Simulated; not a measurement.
**(SrZrO3)4/(LaScO3)4 cubic perovskite (001) superlattice on LaScO3 (SrZrO3 and LaScO3 held in this type, which need not be the stable form; untilted, as the cell's symmetry holds it, where a distortion can lie lower; ending in P4mm with a mean c/a of 1.07, so no longer cubic)**

A (001) superlattice of 4 unit cells of SrZrO3 and 4 of LaScO3 (both in the cubic perovskite type), in-plane lattice that of LaScO3; the cell holds Sr4O24Zr4La4Sc4 (SrZrO3 and LaScO3 held in this type, which need not be the stable form; untilted, as the cell's symmetry holds it, where a distortion can lie lower; ending in P4mm with a mean c/a of 1.07, so no longer cubic).

The numbers are results of PBE (plane waves to 420 eV, PAW), not measurements. No spin–orbit coupling. Its k-point mesh 9×9×1, Fermi–Dirac width 0.05 eV.

| Item | Value |
|---|---|
| period | 34.93 Å |
| in-plane lattice vector | 4.071 Å |
| strain of bulk SrZrO3 held on this lattice, in plane and along the normal | -2.43 %, then +1.24 % |
| band offsets | not given, since the middle of a layer isn't like its bulk (the averaged potential bends, or planes rumple or pair) |

```yaml
crystal:
  lattice:
    - [4.07074, 0.00000, 0.00000]
    - [0.00000, 4.07074, 0.00000]
    - [0.00000, 0.00000, 34.93127]
  atoms:
    - { symbol: Sr, position: [0.00000, 0.00000, 0.01596] }
    - { symbol: O, position: [0.50000, 0.50000, 0.00484] }
    - { symbol: Zr, position: [0.50000, 0.50000, 0.07099] }
    - { symbol: O, position: [0.50000, 0.00000, 0.06350] }
    - { symbol: O, position: [0.00000, 0.50000, 0.06350] }
    - { symbol: Sr, position: [0.00000, 0.00000, 0.13834] }
    - { symbol: O, position: [0.50000, 0.50000, 0.12875] }
    - { symbol: Zr, position: [0.50000, 0.50000, 0.19472] }
    - { symbol: O, position: [0.50000, 0.00000, 0.18681] }
    - { symbol: O, position: [0.00000, 0.50000, 0.18681] }
    - { symbol: Sr, position: [0.00000, 0.00000, 0.26192] }
    - { symbol: O, position: [0.50000, 0.50000, 0.25242] }
    - { symbol: Zr, position: [0.50000, 0.50000, 0.31837] }
    - { symbol: O, position: [0.50000, 0.00000, 0.31044] }
    - { symbol: O, position: [0.00000, 0.50000, 0.31044] }
    - { symbol: Sr, position: [0.00000, 0.00000, 0.38570] }
    - { symbol: O, position: [0.50000, 0.50000, 0.37608] }
    - { symbol: Zr, position: [0.50000, 0.50000, 0.44203] }
    - { symbol: O, position: [0.50000, 0.00000, 0.43416] }
    - { symbol: O, position: [0.00000, 0.50000, 0.43416] }
    - { symbol: La, position: [0.00000, 0.00000, 0.51628] }
    - { symbol: O, position: [0.50000, 0.50000, 0.49968] }
    - { symbol: Sc, position: [0.50000, 0.50000, 0.56871] }
    - { symbol: O, position: [0.50000, 0.00000, 0.55579] }
    - { symbol: O, position: [0.00000, 0.50000, 0.55579] }
    - { symbol: La, position: [0.00000, 0.00000, 0.64334] }
    - { symbol: O, position: [0.50000, 0.50000, 0.62514] }
    - { symbol: Sc, position: [0.50000, 0.50000, 0.69523] }
    - { symbol: O, position: [0.50000, 0.00000, 0.68260] }
    - { symbol: O, position: [0.00000, 0.50000, 0.68260] }
    - { symbol: La, position: [0.00000, 0.00000, 0.76984] }
    - { symbol: O, position: [0.50000, 0.50000, 0.75164] }
    - { symbol: Sc, position: [0.50000, 0.50000, 0.82175] }
    - { symbol: O, position: [0.50000, 0.00000, 0.80911] }
    - { symbol: O, position: [0.00000, 0.50000, 0.80911] }
    - { symbol: La, position: [0.00000, 0.00000, 0.89636] }
    - { symbol: O, position: [0.50000, 0.50000, 0.87814] }
    - { symbol: Sc, position: [0.50000, 0.50000, 0.94850] }
    - { symbol: O, position: [0.50000, 0.00000, 0.93575] }
    - { symbol: O, position: [0.00000, 0.50000, 0.93575] }
```
